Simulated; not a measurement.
```yaml
crystal:
  lattice:
    - [3.00776, 0.00000, 0.00000]
    - [0.00000, 3.00776, 0.00000]
    - [0.00000, 0.00000, 24.60741]
  atoms:
    - { symbol: Mg, position: [0.00000, 0.00000, 0.00068] }
    - { symbol: O, position: [0.50000, 0.50000, 0.99948] }
    - { symbol: Mg, position: [0.50000, 0.50000, 0.08635] }
    - { symbol: O, position: [0.00000, 0.00000, 0.08656] }
    - { symbol: Mg, position: [0.00000, 0.00000, 0.17293] }
    - { symbol: O, position: [0.50000, 0.50000, 0.17286] }
    - { symbol: Mg, position: [0.50000, 0.50000, 0.25930] }
    - { symbol: O, position: [0.00000, 0.00000, 0.25936] }
    - { symbol: Mg, position: [0.00000, 0.00000, 0.34588] }
    - { symbol: O, position: [0.50000, 0.50000, 0.34567] }
    - { symbol: Mg, position: [0.50000, 0.50000, 0.43155] }
    - { symbol: O, position: [0.00000, 0.00000, 0.43275] }
    - { symbol: Li, position: [0.00000, 0.00000, 0.51477] }
    - { symbol: F, position: [0.50000, 0.50000, 0.51677] }
    - { symbol: Li, position: [0.50000, 0.50000, 0.59654] }
    - { symbol: F, position: [0.00000, 0.00000, 0.59608] }
    - { symbol: Li, position: [0.00000, 0.00000, 0.67606] }
    - { symbol: F, position: [0.50000, 0.50000, 0.67622] }
    - { symbol: Li, position: [0.50000, 0.50000, 0.75617] }
    - { symbol: F, position: [0.00000, 0.00000, 0.75600] }
    - { symbol: Li, position: [0.00000, 0.00000, 0.83569] }
    - { symbol: F, position: [0.50000, 0.50000, 0.83615] }
    - { symbol: Li, position: [0.50000, 0.50000, 0.91746] }
    - { symbol: F, position: [0.00000, 0.00000, 0.91546] }
```

Values marked by level come from PBE (plane waves to 420 eV, PAW); HSE06 (plane waves to 420 eV, PAW). Geometries and values that name no level are of the first. Scalar-relativistic, without spin–orbit coupling; PBE gaps are too small against experiment. Its k-point mesh 8×8×1, Fermi–Dirac width 0.01 eV. HSE06 ran on meshes of its own (6×6×1, 7×7×5); its edges and gaps are taken over the mesh and over extra points off it, mostly where PBE has its edges.

Task: This cell holds two materials in layers. Name them, and give its gap and band alignment.

Result: A (001) superlattice of 6 layers of MgO and 6 of LiF (both in the rock salt type), in-plane lattice that of MgO; the cell holds Mg6O6Li6F6. Offsets are the edge of LiF less that of MgO.
The PBE gap of the superlattice over the mesh and listed points off it is 4.72 eV. The HSE06 gap of the superlattice over the mesh and listed points off it is 6.44 eV and the valence offset, LiF less MgO (PBE) is -2.72 eV. The conduction offset, LiF less MgO (PBE) comes out as +1.12 eV and the alignment (PBE) is type I (straddling). The valence offset, LiF less MgO (HSE06 edges on the PBE line-up) is -3.17 eV and the conduction offset, LiF less MgO (HSE06 edges on the PBE line-up) comes out as +1.20 eV. The alignment (HSE06 edges on the PBE line-up) is type I (straddling) and the valence offset with the HSE06 line-up comes out as -3.18 eV. The conduction offset with the HSE06 line-up is +1.19 eV.
